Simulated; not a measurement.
The parent structure is PbO (space group P4/nmm, No. 129; a = 4.0343 Å, c = 4.9948 Å; layered, stacked along the Cartesian z axis). Axes: x, y, z lie along a, b, c of the conventional cell.

Method: PBE-D3(BJ) (plane waves to 420 eV, PAW, spin-orbit coupling left out).

For the base:

| Property | Result |
|---|---|
| Shortest interatomic distance | 2.341 Å |

The change: uniaxial strain ε_xx = +3.56 %, all other strain components held at zero, atoms relaxed at fixed cell.

Task: How does this affect the stress?

Result: The stress (xx, yy, zz, yz, xz, xy; compression positive) comes out as (-2.10, -2.01, -0.47, 0.00, 0.00, 0.00) GPa.

Task: What does the calculation give for the energy relative to the base after the change?

Result: The energy goes up by 4.9 meV/atom.

Task: How does this affect the shortest interatomic distance?

Result: The shortest interatomic distance goes up by 0.006 Å (2.341 Å → 2.347 Å).

Task: What happens to the largest internal atomic displacement?

Result: The largest internal atomic displacement comes out as 0.038 Å.

No phonon test of stability was made. The D3 term's C6 switches between coordination references near this geometry, which can add small steps to energies.

The program is a code for electronic structure.
